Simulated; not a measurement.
Worked calculations on one periodic cell of amorphous Si₃₂C₃₂: Si32C32, 64 atoms, volume 742.0 Å³, made by a melt-quench on the CHGNet potential and relaxed with DFT. These are PBE, scalar-relativistic without spin-orbit coupling (plane waves to 420 eV, PAW) values and carry that method's errors. Sampling: a 2×2×2 Γ-centred mesh; Fermi-Dirac width 0.05 eV; no spin polarisation. The cell is small and was quenched far faster than a real film, so it is one sample of the glass.

Q: What are its mass density and number density?

A: Mass: 32 × 28.085 + 32 × 12.011 = 1283.1 u. With 1 u/Å³ = 1.66054 g/cm³ the density is 1283.1 × 1.66054 / 742.0 = 2.87 g/cm³; the number density is 64 / 742.0 = 0.0863 atoms/Å³.

Total energies at the same level (extrapolated to zero smearing): the glass cell -28348.810 eV at 0.0 GPa; 6H silicon carbide, relaxed, -5322.9696 eV for 12 atoms.

Q: How much energy would crystallisation to that phase release at 0 K?

A: Per atom: -28348.810/64 − (-5322.9696/12) = -442.9502 − (-443.5808) = +0.631 eV. A formula unit has 2 atoms, so this is 1.261 eV, or 122 kJ/mol (1 eV = 96.485 kJ/mol). Slower cooling tends to lower it.

Bonds are counted up to Si-Si 2.72 Å, Si-C 2.22 Å, C-C 1.76 Å. Counted neighbours: Si: 19 with 4, 13 with 5; C: 9 with 3, 23 with 4.

Q: Set the mean coordination against the 8 − N rule, and count mechanical constraints (r/2 for stretching, 2r − 3 for bending at each atom with r ≥ 2) against the 3 degrees of freedom.

A: The rule gives (32 × 4 + 32 × 4)/64 = 4.00; the cell has 260/64 = 4.06. Summing the constraints over the counted atoms gives 458.0/64 = 7.16 per atom, so by this count the network is rigid and over-constrained. The count takes every angle as intact, which overstates rigidity where angles are soft (at bridging oxygen, at over-coordinated atoms).

The cell was scaled and its atoms relaxed again at each volume (one k-point at (1/4, 1/4, 1/4)): 675.2 Å³, 14.43 GPa; 742.0 Å³, -0.08 GPa; 786.5 Å³, -6.85 GPa.

Q: Estimate the bulk modulus over this range from B = −dP/d ln V.

A: Between the ends: −(-6.85 − 14.43) / ln(786.5/675.2) = 139 GPa, a mean over the range at 0 K with the atoms relaxed.
